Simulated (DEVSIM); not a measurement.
System: Au/Ta2O5/n-In0.53Ga0.47As capacitor, at 300 K.

```tsv
layer (left to right)	material	thickness (nm)	Nd (cm⁻³)
1	Ta2O5	2.80	-
2	In0.53Ga0.47As	6300	8.1e15
```

Metal gate on the left, work function 5.1 eV. Fixed charge at the semiconductor interface -5.9e11 cm⁻² (in units of +e); no interface traps.

The device is made up for the run: typed textbook-type constants, with dimensions and the other settings drawn at random. Values at 300 K.

| parameter | Ta2O5 | In0.53Ga0.47As |
|---|---|---|
| gap (eV) | 4.4 | 0.74 |
| affinity (eV) | 3.3 | 4.51 |
| permittivity | 24 | 13.9 |
| Nc (cm⁻³) | - | 2.1e17 |
| Nv (cm⁻³) | - | 7.7e18 |

Model (solved in DEVSIM): 1D Poisson equation in equilibrium, Boltzmann statistics, complete ionisation; no quantum confinement or tunnelling. Metal contacts follow the ideal Schottky-Mott rule: no Fermi-level pinning, no interface dipoles.

### Question
Tabulate band edges, carrier densities and field at 0.15 V on the gate.

### Answer
Energies count from the Fermi level of the right contact; mesh points crowd at the junctions.

```
x (μm)     Ec (eV)  Ev (eV)  n (cm⁻³)  p (cm⁻³)  field (V/cm)
---------  -------  -------  --------  --------  ------------
0.000        1.650   -2.750     < 1e2     < 1e2         29000
0.0009716    1.653   -2.747     < 1e2     < 1e2         29000
0.001989     1.656   -2.744     < 1e2     < 1e2         29000
0.002968     0.448   -0.292     6.3e9    9.5e13        -27000
0.005439     0.441   -0.299     8.2e9    7.3e13        -26000
0.009924     0.429   -0.311    1.3e10    4.7e13        -26000
0.01970      0.405   -0.336    3.4e10    1.8e13        -25000
0.05328      0.327   -0.413    6.8e11    8.8e11        -21000
0.1142       0.216   -0.524    4.9e13    1.2e10        -15000
0.2471       0.102   -0.638    4.0e15     1.5e8         -3300
0.5553       0.084   -0.656    8.1e15     7.4e7           ≈ 0
1.585        0.084   -0.656    8.1e15     7.4e7           ≈ 0
3.359        0.084   -0.656    8.1e15     7.4e7           ≈ 0
4.953        0.084   -0.656    8.1e15     7.4e7           ≈ 0
5.832        0.084   -0.656    8.1e15     7.4e7           ≈ 0
6.087        0.084   -0.656    8.1e15     7.4e7           ≈ 0
6.205        0.084   -0.656    8.1e15     7.4e7           ≈ 0
6.260        0.084   -0.656    8.1e15     7.4e7           ≈ 0
6.289        0.084   -0.656    8.1e15     7.4e7           ≈ 0
6.297        0.084   -0.656    8.1e15     7.4e7           ≈ 0
6.301        0.084   -0.656    8.1e15     7.4e7           ≈ 0
6.303        0.084   -0.656    8.1e15     7.4e7           ≈ 0
```
